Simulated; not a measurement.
Formation energy of the localised charge states of Ir on the Ga site (Ir_Ga) in metastable alpha Ga2O3 (start: the Ga site; 120-site cell, 2×2×2 Γ-centred sampling) against the Fermi level, O-rich (Δμ(Ga) = -4.48 eV, Δμ(Ir) = -2.38 eV, bounded by rutile IrO2; only phases computed here count, gases as isolated molecules at 0 K). Calculation: PBE, PAW (plane waves to 420 eV).

Charges with a result: +2, +1, 0, −1. Others weren't obtained, and one of them could lie lower, also by skipping a charge.

Details: 120-site cell; 2×2×2 Γ-centred k-points; host gap 2.40 eV; charged states image-corrected; no spin–orbit coupling; not converged in cell size; flagged in the runs: a host whose relaxation on this sampling wasn't shown to rest.

Left out: charge −1 (carrier in host band states).

```json
[
 {"E_F − E_VBM (eV)": "0.00", "q = +2": "-0.59", "q = +1": "0.24", "q = 0": "1.83"},
 {"E_F − E_VBM (eV)": "0.30", "q = +2": "0.01", "q = +1": "0.54", "q = 0": "1.83"},
 {"E_F − E_VBM (eV)": "0.60", "q = +2": "0.61", "q = +1": "0.84", "q = 0": "1.83"},
 {"E_F − E_VBM (eV)": "0.90", "q = +2": "1.21", "q = +1": "1.14", "q = 0": "1.83"},
 {"E_F − E_VBM (eV)": "1.20", "q = +2": "1.81", "q = +1": "1.44", "q = 0": "1.83"},
 {"E_F − E_VBM (eV)": "1.50", "q = +2": "2.41", "q = +1": "1.74", "q = 0": "1.83"},
 {"E_F − E_VBM (eV)": "1.80", "q = +2": "3.01", "q = +1": "2.04", "q = 0": "1.83"},
 {"E_F − E_VBM (eV)": "2.10", "q = +2": "3.61", "q = +1": "2.34", "q = 0": "1.83"},
 {"E_F − E_VBM (eV)": "2.40", "q = +2": "4.21", "q = +1": "2.64", "q = 0": "1.83"}
]
```

Crossings of the lowest lines: (+2/+1) at 0.84 eV; (+1/0) at 1.59 eV.
